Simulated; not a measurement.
# Magnetic orders in AlNi

Consider AlNi in the CsCl type structure (space group Pm-3m, No. 221; non-magnetic).

```
AlNi
1.0
    2.86315     0.00000     0.00000
    0.00000     2.86315     0.00000
    0.00000     0.00000     2.86315
Al Ni
1 1
Direct
  0.00000   0.00000   0.00000
  0.50000   0.50000   0.50000
```

Each order is relaxed in cell and atoms; arrows give the starting signs on the magnetic atoms.

The values are results of r2SCAN (plane waves to 500 eV, PAW, scalar-relativistic without spin-orbit coupling), not measurements.

Notes on the quantities. space group: of the atoms, moments ignored.

| variant | space group | volume per atom |
|---|---|---|
| base | Pm-3m (No. 221) | 11.74 Å³ |
| ↑↓ start, q = (1/2, 1/2, 1/2), 4 atoms | Pm-3m (No. 221) | 11.73 Å³ |
| non-magnetic | Pm-3m (No. 221) | 11.74 Å³ |
| ↑↓ start, q = (0, 0, 1/2), 4 atoms | Pm-3m (No. 221) | 11.74 Å³ |
| ↑↓ start, q = (0, 1/2, 1/2), 4 atoms | Pm-3m (No. 221) | 11.74 Å³ |

Whether these cells are dynamically stable was not tested. Starting moments died away for ↑↓ start, q = (1/2, 1/2, 1/2), 4 atoms, the base, ↑↓ start, q = (0, 0, 1/2), 4 atoms and ↑↓ start, q = (0, 1/2, 1/2), 4 atoms; another magnetic solution may exist. The final runs are not spin-polarised: all five rows are the same non-magnetic crystal, and the 0.01 Å³ between their volumes is scatter of the relaxations, not an effect of magnetic order.

The program is a first-principles code.
